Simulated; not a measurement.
## Several settings converged on the (001) slab of La2O3 (cut from a parent of space group no. 164; 10 atoms in the cell)

```yaml
crystal:
  lattice:
    - [3.95970, 0.00000, 0.00000]
    - [-1.97985, 3.42920, 0.00000]
    - [0.00000, 0.00000, 24.51011]
  atoms:
    - { symbol: La, position: [0.33333, 0.66667, 0.43641] }
    - { symbol: La, position: [0.66667, 0.33333, 0.31224] }
    - { symbol: O, position: [0.00000, 0.00000, 0.37432] }
    - { symbol: O, position: [0.33333, 0.66667, 0.28560] }
    - { symbol: O, position: [0.66667, 0.33333, 0.46305] }
    - { symbol: La, position: [0.33333, 0.66667, 0.68776] }
    - { symbol: La, position: [0.66667, 0.33333, 0.56359] }
    - { symbol: O, position: [0.00000, 0.00000, 0.62568] }
    - { symbol: O, position: [0.33333, 0.66667, 0.53695] }
    - { symbol: O, position: [0.66667, 0.33333, 0.71440] }
```

Base method: PBE, PAW files (plane waves).

Base settings: basis.ecutwfc = 420 eV; kpoints.mp_grid.grid = 7 7 1; hamiltonian.xc = pbe; hamiltonian.pseudopotentials = {kind: paw} (the program's default PAW files); scf.occupations.method = fermi_dirac; scf.occupations.width = 0.05 eV.

The count of work is k-points × plane waves × bands × iterations; it is no time. 

**The k-point mesh**

Only quantities that move along the ladder and can be compared are tabulated.

| kpoints.mp_grid.grid | free energy less the last step's (meV/atom) | largest difference of a force vector from the last step's (eV/Å) | gap on the mesh (eV) | count of work / last |
|---|---|---|---|---|
| 2 2 1 | 45.74 | 0.154 | 4.022 | 0.054 |
| 3 3 1 | -1.20 | 0.024 | 4.013 | 0.081 |
| 4 4 1 | 0.21 | 0.002 | 3.935 | 0.11 |
| 5 5 1 | 0.02 | 0.000 | 3.995 | 0.14 |
| 6 6 1 | 0.01 | 0.000 | 3.947 | 0.19 |
| 7 7 1 | 0.00 | 0.000 | 3.980 | 0.22 |
| 8 8 1 | 0.01 | 0.000 | 3.935 | 0.27 |
| 10 10 1 | 0.00 | 0.000 | 3.942 | 0.38 |
| 11 11 1 | 0.00 | 0.000 | 3.954 | 0.43 |
| 13 13 1 | 0.00 | 0.000 | 3.944 | 0.57 |
| 15 15 1 | 0.00 | 0.000 | 3.936 | 0.73 |
| 18 18 1 | 0.00 | 0.000 | 3.930 | 1.0 |

Coarsest kpoints.mp_grid.grid that holds the free energy within 0.5 meV/atom of the last step, with all finer ones: 4 4 1, at 0.11 of the last step's count of work; the step before is off by 1.2 meV/atom.

Coarsest kpoints.mp_grid.grid that holds the forces within 0.02 eV/Å of the last step, with all finer ones: 4 4 1, at 0.11 of the last step's count of work; the step before is off by 0.024 eV/Å.

The gap on the mesh jumps up and down from mesh to mesh; it is no smooth measure of convergence.

**The depth of the slab**

On a (001) slab of La2O3 (cut from a parent of space group no. 164; 5 atoms in the cell), and deeper slabs.

The mesh stays at the base's, so the ladder's end is converged at best in this setting alone.

Only quantities that move along the ladder and can be compared are tabulated.

```tsv
atoms	gap on the mesh (eV)	count of work / last
5	3.899	0.072
10	3.980	0.21
15	3.932	0.43
20	3.910	0.68
25	3.897	1.0
```

Smallest size that holds the gap on the mesh within 0.05 eV of the last step, with all finer ones: 15, at 0.43 of the last step's count of work; the step before is off by 0.082 eV.

On the base run: the starting cell has typed, rounded lattice constants, without a prior relaxation at this level. The slab is cut from that crystal, and its faces are unrelaxed. Its lattice was rescaled by up to half a per cent. Spin polarisation is off, though cut faces can carry moments; a gap of a slab can lie between surface states.

Keys are those of the program.
